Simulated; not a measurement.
Phonon-limited resistivity of NiBi (P6_3/mmc) against temperature in μΩ·cm, PBEsol, DFPT electron-phonon coupling, linearised Boltzmann equation, harmonic crystal at a fixed cell. x, y and z are the axes of this cell:
```yaml
crystal:
  lattice:
    - [4.10420, 0.00000, 0.00000]
    - [-2.05210, 3.55434, 0.00000]
    - [0.00000, 0.00000, 5.16800]
  atoms:
    - { symbol: Ni, position: [0.00000, 0.00000, 0.50000] }
    - { symbol: Ni, position: [0.00000, 0.00000, 0.00000] }
    - { symbol: Bi, position: [0.33333, 0.66667, 0.25000] }
    - { symbol: Bi, position: [0.66667, 0.33333, 0.75000] }
```

| T | ρ (x, y) | ρ (z) |
|---|---|---|
| 50 K | 0.68 | 0.93 |
| 77 K | 1.57 | 2.2 |
| 100 K | 2.4 | 3.3 |
| 150 K | … | 5.6 |
| 200 K | 5.6 | 7.9 |
| 250 K | 7.2 | 10.1 |
| 273 K | 7.9 | 11.1 |
| 300 K | … | 12.2 |
| 350 K | … | 14.4 |
| 400 K | 11.8 | 16.5 |

### Question
What belongs in the gaps?

### Answer

- 150 K, ρ (x, y): 4.0
- 300 K, ρ (x, y): 8.7
- 350 K, ρ (x, y): 10.2

A metal at this level (no band gap). Only scattering by harmonic phonons is included (no impurities, grain boundaries, electron-electron scattering or thermal expansion). Spin-orbit coupling is left out, which matters with elements this heavy. Halving the electron mesh (24x24x16) moves the resistivity by up to 6 %. Smearing 0.20 eV; phonons on a 4x4x3 q mesh, which this run doesn't test and which matters most at low temperature.

Computed structure, not matched to a measured one here, so possibly hypothetical: NiBi (P6_3/mmc). Treated as nonmagnetic (a ferromagnetic start lost its moment, other orders weren't tried): NiBi (P6_3/mmc).
